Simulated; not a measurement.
Structures of equal composition on the (100) surface of rock-salt TiC: a layer of Ru, one atom over each C; a layer of Ru, one atom over each Ti. The slabs share one bottom face, and each structure is named by its start. These are constructed structures in small cells; real faces may alloy, dewet or reconstruct in larger ones, and not all known structures of the face are among them. Slabs of about 13 Å with all that they carry, Fermi-Dirac smearing of 0.1 eV. Bottom of the slabs: a bare face, its two planes held. Relaxed from the named starts with such symmetry as they have, on meshes of like density; energies extrapolated to zero smearing; no spin-orbit coupling, no U. Spin-polarised runs, if any, are marked in brackets, and their order is one that fits the cell; the others ran without spin.

Host crystal: rock-salt TiC, a metal or without a clear band gap (PBE).

Method: PBE (plane waves to 420 eV, PAW).

Put the candidates in order of energy per 1x1 cell, lowest first, for PBE.

a layer of Ru, one atom over each C (0.000 eV), a layer of Ru, one atom over each Ti (2.435 eV)
